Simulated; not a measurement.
Given:

End structure of H on the 1x1 (110) surface of bcc Mo, one in a 3x3 cell, started at the site 'hollow Mo-Mo-Mo':

```
CELL_PARAMETERS angstrom
      8.21205     0.00000     0.00000
     -2.73735     7.74239     0.00000
      0.00000     0.00000    26.00000
ATOMIC_POSITIONS crystal
  Mo 0.16667 0.16667 0.37429
  Mo 0.16667 0.50000 0.37429
  Mo 0.16667 0.83333 0.37429
  Mo 0.50000 0.16667 0.37429
  Mo 0.50000 0.50000 0.37429
  Mo 0.50000 0.83333 0.37429
  Mo 0.83333 0.16667 0.37429
  Mo 0.83333 0.50000 0.37429
  Mo 0.83333 0.83333 0.37429
  Mo 0.00000 0.00000 0.45665
  Mo 0.00000 0.33333 0.45665
  Mo 0.00000 0.66667 0.45665
  Mo 0.33333 0.00000 0.45665
  Mo 0.33333 0.33333 0.45665
  Mo 0.33333 0.66667 0.45665
  Mo 0.66667 0.00000 0.45665
  Mo 0.66667 0.33333 0.45665
  Mo 0.66667 0.66667 0.45665
  Mo 0.16678 0.16656 0.54331
  Mo 0.16648 0.50013 0.54353
  Mo 0.16635 0.83317 0.54332
  Mo 0.50016 0.16699 0.54332
  Mo 0.50076 0.50036 0.54319
  Mo 0.50006 0.83328 0.54324
  Mo 0.83320 0.16686 0.54353
  Mo 0.83308 0.50025 0.54313
  Mo 0.83297 0.83258 0.54319
  Mo 0.00146 0.99992 0.62667
  Mo 0.99837 0.33497 0.62617
  Mo 0.00034 0.66739 0.62596
  Mo 0.33552 0.99782 0.62562
  Mo 0.33341 0.33187 0.62667
  Mo 0.33329 0.66661 0.62569
  Mo 0.66672 0.00005 0.62569
  Mo 0.66594 0.33299 0.62596
  Mo 0.66732 0.66601 0.62550
  H  0.11715 0.21619 0.66871
```

Model: 37-atom slab, 6.5 Å thick at the start under the adsorbate (thin: gaps and levels are the slab's own), 4x4x1 mesh, Fermi-Dirac 0.1 eV, dipole correction, 18 atoms held, the rest relaxed; held to the start's symmetry, so lower structures may exist; no spin, no spin-orbit, no U, no dispersion correction. At the end it is bonded to 3 Mo. In PBE it is, or lies within 0.03 eV of, the lowest of the starts that converged.

A negative adsorption energy means that the adsorbate is more stable on the surface than in its reference.

Q: Give the adsorption energy against ½ H2(g) at the level PBE.

A: -0.73 eV

Q: What work function of the top face does PBE give?

A: 4.60 eV

Q: What is the computed change of the step from the bottom to the top vacuum level, against the clean slab (PBE)?

A: 0.018 eV
